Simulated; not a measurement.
# Input and output of a self-consistent single point for InSe (C2/m, 4 atoms in the cell) (unnamed code)

Computed with LDA (PW92), PAW files made with PBE (plane waves; the unnamed code).

The input file:

Unnamed-code input:
```yaml
# InSe
crystal:
  lattice:
    - [5.855527, -2.064923, 0.000000]
    - [5.855527, 2.064923, 0.000000]
    - [-1.731848, 0.000000, 4.795209]
  atoms:
    - { symbol: In, position_ang: [-0.341432, 0.000000, 4.570601] }
    - { symbol: In, position_ang: [10.320638, -0.000000, 0.224608] }
    - { symbol: Se, position_ang: [3.397556, -0.000000, 1.587406] }
    - { symbol: Se, position_ang: [6.581650, 0.000000, 3.207803] }
basis:
  ecutwfc: 420.0
kpoints:
  mp_grid:
    grid: [6, 6, 4]
hamiltonian:
  xc: lda
  pseudopotentials:
    paw: { folder: ./paw }
    kind: paw
scf:
  occupations:
    method: fixed
output:
  forces: true
  eigenvalues: true
  stress: true
```

Log, with long lists cut:

```
WARN dft: RAYON_NUM_THREADS=1 ignored (pool sized by the plan → 1); use --threads N
Pseudopotentials: kind: paw
Pseudopotential: In, paw, valence charge 13
Pseudopotential: Se, paw, valence charge 16
Crystal: 4 atoms, lattice volume = 115.960 Å³
Basis set: ecut = 420 eV, 2265 PW (Γ)
Bands: 35, of which v1, the nominal top of the filled ones, is band 29 counted from 1 (28 counted from 0)
Symmetry: 4 space group operations
Space group: C2/m (ITA 12), of the structure as read, at distance tolerance 4.9e-5 Å
k-points: 47 of 144
PAW frozen core: In, regenerated for the run's functional, and the local potential with it
PAW frozen core: Se, regenerated for the run's functional, and the local potential with it
Initial density: superposition of atomic densities (chi_scale 0.1, normalization cell, long waves kept (reshape's long-wave potential 0.03 eV rms))
Initial wavefunctions: pseudopotential atomic-orbital guess
Eigensolver: davidson
Functional: x = slater, c = lda
SCF iter   1: F=—  HF=-21683.709138 eV  |F-HF|=—  |Δ(HF+E_count)|=         —  Δρ=3.76e-2  dr2=3.13e0  ethr=3.10e-3  ⟨swp⟩=5.0  Hψ=5616  notcnv=0  defer=170
all-band conjugate gradients solve this SCF's bands
preconditioner: auto → Resta (q_TF=auto, 2.431 Å⁻¹)
SCF iter   2: F=—  HF=-21682.841443 eV  |F-HF|=—  |Δ(HF+E_count)|=   8.68e-1  Δρ=1.55e-2  dr2=3.16e-1  ethr=3.10e-3  ⟨swp⟩=3.8  Hψ=3205  notcnv=0  defer=174
SCF iter   3: F=—  HF=-21682.703516 eV  |F-HF|=—  |Δ(HF+E_count)|=   1.38e-1  Δρ=6.02e-3  dr2=4.08e-2  ethr=5.44e-4  ⟨swp⟩=2.0  Hψ=3034  notcnv=0  defer=177
SCF iter   4: F=—  HF=-21682.687818 eV  |F-HF|=—  |Δ(HF+E_count)|=   1.57e-2  Δρ=1.26e-3  dr2=2.95e-3  ethr=7.04e-5  ⟨swp⟩=2.3  Hψ=3037  notcnv=0  defer=188
SCF iter   5: F=—  HF=-21682.687334 eV  |F-HF|=—  |Δ(HF+E_count)|=   4.84e-4  Δρ=4.54e-4  dr2=2.40e-4  ethr=5.09e-6  ⟨swp⟩=2.0  Hψ=2992  notcnv=0  defer=188
SCF iter   6: F=—  HF=-21682.687385 eV  |F-HF|=—  |Δ(HF+E_count)|=   5.11e-5  Δρ=1.09e-4  dr2=1.76e-5  ethr=4.14e-7  ⟨swp⟩=2.0  Hψ=2549  notcnv=0  defer=177
SCF iter   7: F=—  HF=-21682.687404 eV  |F-HF|=—  |Δ(HF+E_count)|=   1.87e-5  Δρ=2.21e-5  dr2=5.51e-7  ethr=3.04e-8  ⟨swp⟩=2.0  Hψ=2535  notcnv=0  defer=80
SCF iter   8: F=-21682.687404 eV  HF=-21682.687405 eV  |F-HF|=1.44e-8  |Δ(HF+E_count)|=   4.52e-7  Δρ=4.85e-6  dr2=4.17e-8  ethr=1.72e-10  ⟨swp⟩=10.7  Hψ=8935  notcnv=0
SCF 1 converged in 8 iterations: F = -21682.687404 eV  dr2 = 4.17e-8
SCF converged after 8 iterations
Free energy (F): -21682.687404 eV
Harris-Foulkes:  -21682.687405 eV  (|F-HF|=1.44e-8)
Internal energy: -21682.687404 eV  (E = F + TS)
E sigma→0 (E₀):  -21682.687404 eV
Fermi energy:    6.502614 eV
--- Per-component energies (eV) ---
  E_band       = -933.105658
  E_kinetic    = 658.196032
  E_local      = -8159.108689  (includes V_loc(G=0)·N_el)
  E_nonlocal   = -39.827110
  E_hartree    = 3956.719306
  E_xc         = -452.042529
  E_vxc        = -360.236776  (∫ρ·V_xc dr)
  E_paw        = -12229.951845  (= ΣΔE_a)
  E_vpaw       = -945.559904  (= ΣTr[D̂ρ^β])
  E_aug_tail   = -0.000624  (compensation charges beyond the density's cutoff)
  E_ewald      = -5421.675734
  E_core_change = 5.003789  (= ΣΔE_core)
  E_smearing   = -0.000000  (= −TS)
  E_closure    = -0.000000  (closes the sum)
  Σ components = -21682.687404   (vs F -21682.687404, Δ=0.00e0)
--- Forces (eV/Å), atoms counted from 1 ---
  atom   1  In     0.14307684     0.00000000    -0.02650952
  atom   2  In    -0.14307684     0.00000000     0.02650952
  atom   3  Se     0.00809261     0.00000000    -0.19732848
  atom   4  Se    -0.00809261     0.00000000     0.19732848
  max |Σ_I F_I| component: 2.78e-17 eV/Å
--- Stress (GPa, compression-positive) ---
       -4.100472       0.000000       0.010507
        0.000000      -3.316639       0.000000
        0.010509       0.000000      -2.887745
  P = ⅓ Tr σ = -3.4350 GPa (-34.350 kbar)
  The stress holds the Pulay correction. Without it, at fixed plane waves, as pw.x and ABINIT print it: P = -3.4510 GPa
--- Band table (eV; the first three rows and the last of 47) ---
  k-point 0: bands = ["-40.6535", "-40.6533", "-40.6532", "-40.6530", "-40.6269", "-40.6265", "-40.6241", "-40.6238", "-40.6140", "-40.6140", "-7.8765", "-7.7717", "-7.5853", "-7.5507", "-7.5150", "-7.5119", "-7.4664", "-7.4257", "-7.3972", [...]
  k-point 1: bands = ["-40.6535", "-40.6533", "-40.6532", "-40.6530", "-40.6269", "-40.6265", "-40.6240", "-40.6238", "-40.6141", "-40.6140", "-7.8844", "-7.7701", "-7.5863", "-7.5483", "-7.5151", "-7.5148", "-7.4652", "-7.4253", "-7.3968", [...]
  k-point 2: bands = ["-40.6535", "-40.6533", "-40.6532", "-40.6530", "-40.6268", "-40.6266", "-40.6240", "-40.6238", "-40.6141", "-40.6140", "-7.8911", "-7.7687", "-7.5873", "-7.5452", "-7.5182", "-7.5143", "-7.4642", "-7.4250", "-7.3966", [...]
  k-point 46: bands = ["-40.6536", "-40.6533", "-40.6532", "-40.6529", "-40.6267", "-40.6267", "-40.6240", "-40.6238", "-40.6141", "-40.6140", "-7.8511", "-7.7303", "-7.6486", "-7.6166", "-7.5408", "-7.5187", "-7.4746", "-7.4270", "-7.3249", [...]
```

The run converged in 8 iterations.

The starting cell comes from a database of computed structures (which also holds hypothetical and non-ambient phases and stackings), without a prior relaxation at this level. Its lattice was rescaled by up to half a per cent. With a pressure of about -3 GPa the cell is away from its equilibrium volume at this level. The unnamed code's pressure includes its estimate of the finite-basis (Pulay) stress.
